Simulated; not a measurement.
A geometry from early in the relaxation of C on the 1x1 (111) surface of fcc Ag, one in a 3x3 cell, started at the site 'hollow Ag-Ag-Ag over Ag at depth 2.4 Å'.

```
CELL_PARAMETERS angstrom
      8.80015     0.00000     0.00000
     -4.40007     7.62115     0.00000
      0.00000     0.00000    26.50000
ATOMIC_POSITIONS crystal
  Ag 0.11111 0.22222 0.36572
  Ag 0.11111 0.55556 0.36572
  Ag 0.11111 0.88889 0.36572
  Ag 0.44444 0.22222 0.36572
  Ag 0.44444 0.55556 0.36572
  Ag 0.44444 0.88889 0.36572
  Ag 0.77778 0.22222 0.36572
  Ag 0.77778 0.55556 0.36572
  Ag 0.77778 0.88889 0.36572
  Ag 0.22222 0.11111 0.45551
  Ag 0.22222 0.44444 0.45551
  Ag 0.22222 0.77778 0.45551
  Ag 0.55555 0.11111 0.45551
  Ag 0.55556 0.44444 0.45551
  Ag 0.55556 0.77778 0.45551
  Ag 0.88889 0.11111 0.45551
  Ag 0.88889 0.44444 0.45551
  Ag 0.88889 0.77778 0.45551
  Ag 0.00000 0.00000 0.54449
  Ag 0.00000 0.33333 0.54449
  Ag 0.00000 0.66667 0.54449
  Ag 0.33333 0.00000 0.54449
  Ag 0.33333 0.33333 0.54449
  Ag 0.33333 0.66667 0.54449
  Ag 0.66667 0.00000 0.54449
  Ag 0.66667 0.33333 0.54449
  Ag 0.66667 0.66667 0.54449
  Ag 0.11111 0.22222 0.63428
  Ag 0.11111 0.55556 0.63428
  Ag 0.11111 0.88889 0.63428
  Ag 0.44444 0.22222 0.63428
  Ag 0.44444 0.55556 0.63428
  Ag 0.44444 0.88889 0.63428
  Ag 0.77778 0.22222 0.63428
  Ag 0.77778 0.55556 0.63428
  Ag 0.77778 0.88889 0.63428
  C  0.00000 0.00000 0.69164
```

Set-up: 37 atoms, 7.1 Å thick at the start under the adsorbate (thin: gaps and levels are the slab's own); mesh 4x4x1; 0.1 eV smearing; dipole correction on; one frame; start symmetry kept, larger cells not searched; spin-polarised, no spin-orbit, no U, no dispersion correction.

Q: Which of the free atoms feel forces over three tenths of the largest in PBE, and what are they? Held atoms (counted from 1): 1, 2, 3, 4, 5, 6, 7, 8, 9, 10, 11, 12, 13, 14, 15, 16, 17, 18.

A: 

| atom | Fx (eV/Å) | Fy | Fz |
|---|---|---|---|
| C37 | 0.00 | 0.00 | -1.92 |
| Ag28 | 0.00 | -0.24 | 0.72 |
| Ag30 | -0.20 | 0.12 | 0.72 |
| Ag36 | 0.20 | 0.12 | 0.72 |
